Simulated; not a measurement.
Consider GaAgS2 in the chalcopyrite structure (space group I-42d, No. 122; a = 5.651 Å, c = 10.499 Å). Axes: x, y, z lie along a, b, c of the conventional cell.

Calculations: unnamed code, PBEsol, PAW, cutoff 420 eV, no spin-orbit coupling.

Strains are applied to the cell and any free atomic positions relax; under biaxial strain the out-of-plane vector relaxes too.

One change was made to it. Results:

The electron mass changes from 0.12 mₑ along c, 0.14 mₑ across (at Γ) to 0.12 mₑ along z, 0.14 mₑ across (at Γ); the hole mass changes from 0.14 mₑ along c, 1.1 mₑ across (at Γ) to 0.15 mₑ along z, 1.1 mₑ across (at Γ); the band gap goes up by 0.04 eV (0.93 eV → 0.97 eV); the energy rises by 0.6 meV/atom.

Question: What was done to the base?
A) biaxial strain +3.42 %, plane normal [001], relaxed out of plane
B) uniaxial strain ε_yy = +2.87 %
C) biaxial strain −4.11 %, plane normal [001], relaxed out of plane
D) biaxial strain −2.23 %, plane normal [001], relaxed out of plane
E) uniaxial strain ε_zz = −0.99 %

Answer: E, uniaxial strain ε_zz = −0.99 %. For comparison, the electron mass in the other runs: biaxial strain −2.23 %, plane normal [001], relaxed out of plane gives 0.12 mₑ out of plane, 0.14 mₑ in plane (at Γ); uniaxial strain ε_yy = +2.87 % gives 0.11 mₑ along z, 0.13 mₑ across (at Γ); biaxial strain −4.11 %, plane normal [001], relaxed out of plane gives 0.11 mₑ out of plane, 0.14 mₑ in plane (at Γ); biaxial strain +3.42 %, plane normal [001], relaxed out of plane gives 0.12 mₑ out of plane, 0.14 mₑ in plane (at Γ).

Masses are band curvatures over ±0.01 Å⁻¹ around the edge. No phonon test of stability was made.
